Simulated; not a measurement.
zinc blende GaP, (110) cell, strained to BeTe (held in plane at the lattice of BeTe): strain +2.87 and +2.85 % in plane, -1.22 % along the normal after relaxing.

```xyz
4
Lattice="4.0051 0.0000 0.0000 0.0000 5.6632 0.0000 0.0000 0.0000 3.8460" Properties=species:S:1:pos:R:3 pbc="T T T"
Ga     0.0000     0.0123     0.0000
P      2.0026     1.4035     0.0000
Ga     2.0026     2.8439     1.9230
P      0.0000     4.2351     1.9230
```

Values marked by level come from PBE (plane waves to 420 eV, PAW); HSE06 (plane waves to 420 eV, PAW). Geometries and values that name no level are of the first. No spin–orbit coupling; PBE gaps are too small against experiment. Its k-point mesh 8×6×8, Fermi–Dirac width 0.01 eV. HSE06 ran on meshes of its own (5×4×5); its edges and gaps are taken over the mesh and over extra points off it, mostly where PBE has its edges.

All levels ran on one geometry.

```tsv
level	mesh	gap (eV)	valence edge over the mean potential (eV)	conduction edge (eV)
PBE	8×6×8	1.00	3.15	4.16
HSE06	5×4×5	[?]	[?]	[?]
```

What belongs in the gaps?


- HSE06, gap (eV): 1.89
- HSE06, valence edge over the mean potential (eV): 2.73
- HSE06, conduction edge (eV): 4.62
